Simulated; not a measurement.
Cost and result by functional for the adsorption energy of N on the 1x1 (0001) surface of hcp Ti, one in a 2x2 cell, started at the site 'hollow Ti-Ti-Ti', in the program (plane waves, PAW). Single points on the PBE structure, on one kind of machine; costs are rough ratios of the slab run's core time (references not counted) to the cheapest single point. r2SCAN's cost holds its higher cutoff (500 against 420 eV). Differences are taken against r2SCAN for comparison alone: no measured value is at hand, so the table doesn't rank accuracy.

Model: 17-atom slab, 6.8 Å thick at the start under the adsorbate (thin: gaps and levels are the slab's own), 6x6x1 mesh, Fermi-Dirac 0.1 eV, dipole correction, 8 atoms held, the rest relaxed; start symmetry kept, larger cells not searched; no spin, no spin-orbit, no U, no dispersion correction. At the end it is bonded to 3 Ti. In PBE it is, or lies within 0.03 eV of, the lowest of the starts that converged. These notes are the PBE run's. Adsorption energies are against ½ N2(g). A negative adsorption energy means that the adsorbate is more stable on the surface than in its reference.

```json
[
 {"functional": "RPBE", "relative cost": "1", "adsorption energy (eV)": "-2.60", "less r2SCAN (eV)": "0.67"},
 {"functional": "r2SCAN", "relative cost": "2", "adsorption energy (eV)": "-3.27", "less r2SCAN (eV)": "0.00"},
 {"functional": "PBE (the relaxed run's value)", "relative cost": "–", "adsorption energy (eV)": "-2.83", "less r2SCAN (eV)": "0.44"}
]
```

The values span 0.67 eV, while the single points' costs differ by a factor of roughly 2. Differences are of unrounded values.

The program is an electronic-structure code.
